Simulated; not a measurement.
diamond-type Si, (110) cell, strained to Si +2.0% (held in plane at the lattice of Si strained by +2 %): strain +2.03 and +1.95 % in plane, -0.85 % along the normal after relaxing.

```
CELL_PARAMETERS angstrom
      3.94642     0.00000     0.00000
      0.00000     5.57670     0.00000
      0.00000     0.00000     3.83511
ATOMIC_POSITIONS crystal
  Si 0.00000 0.00161 0.00000
  Si 0.50000 0.24839 0.00000
  Si 0.50000 0.50161 0.50000
  Si 0.00000 0.74839 0.50000
```

Levels used, each named beside its values: PBE (plane waves to 420 eV, PAW); r2SCAN (plane waves to 500 eV, PAW); PBE with spin-orbit coupling (plane waves to 420 eV, PAW); HSE06 (plane waves to 420 eV, PAW); HSE06 with spin-orbit coupling (plane waves to 420 eV, PAW). Geometries and values that name no level are of the first. Values not marked SOC have no spin–orbit coupling; PBE gaps are too small against experiment. Its k-point mesh 8×6×8, Fermi–Dirac width 0.01 eV. HSE06 ran on meshes of its own (5×4×5, 4×3×5); its edges and gaps are taken over the mesh and over extra points off it, mostly where PBE has its edges.

All levels ran on one geometry.

| level | mesh | gap (eV) | valence edge over the mean potential (eV) | conduction edge (eV) |
|---|---|---|---|---|
| PBE | 8×6×8 | 0.47 | 4.55 | 5.02 |
| r2SCAN | 8×6×8 | 0.64 | 4.48 | 5.12 |
| HSE06 | 5×4×5 | (withheld) | (withheld) | (withheld) |
| PBE+SOC | 8×6×8 | 0.47 | 4.55 | 5.02 |
| HSE06+SOC | 4×3×5 | (withheld) | (withheld) | (withheld) |

### Question
Fill in the missing entries.

### Answer

- HSE06, gap (eV): 1.03
- HSE06, valence edge over the mean potential (eV): 4.21
- HSE06, conduction edge (eV): 5.23
- HSE06+SOC, gap (eV): 1.02
- HSE06+SOC, valence edge over the mean potential (eV): 4.21
- HSE06+SOC, conduction edge (eV): 5.24
